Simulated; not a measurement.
The reference is CsPbBr$_{3}$ in the cubic perovskite structure (space group Pm-3m, No. 221).

```yaml
crystal:
  lattice:
    - [6.00278, 0.00000, 0.00000]
    - [0.00000, 6.00278, 0.00000]
    - [0.00000, 0.00000, 6.00278]
  atoms:
    - { symbol: Cs, position: [0.00000, 0.00000, 0.00000] }
    - { symbol: Pb, position: [0.50000, 0.50000, 0.50000] }
    - { symbol: Br, position: [0.00000, 0.50000, 0.50000] }
    - { symbol: Br, position: [0.50000, 0.50000, 0.00000] }
    - { symbol: Br, position: [0.50000, 0.00000, 0.50000] }
```

Cartesian axes are those of the cell as printed.

Method: PBE (PAW; 420 eV plane waves; without spin-orbit coupling).

Before the change:

- Volume per atom: 43.26 Å³
- Band gap: 1.78 eV

Now apply this change: biaxial strain −3.69 %, plane normal [001], relaxed out of plane (Cartesian); in-plane vectors clamped, the third vector and the atoms free.

What does the calculation give for the in-plane stress after the change?

The mean in-plane stress (compression positive) is +2.2 GPa.

What happens to the volume per atom?

The volume per atom decreases by 2.63 Å³ to 40.63 Å³.

What happens to the energy relative to the base?

The energy grows by 20 meV/atom.

What does the calculation give for the band gap after the change?

The band gap falls by 0.485 eV, from 1.78 eV to 1.30 eV.

Spin-orbit coupling, missing from the scalar runs, can matter with Pb. Whether these cells are dynamically stable was not tested. Many cubic perovskites are stable only at high temperature; tilts and polar distortions were not tested. This is not the structure that CsPbBr3 has at room temperature and ambient pressure.
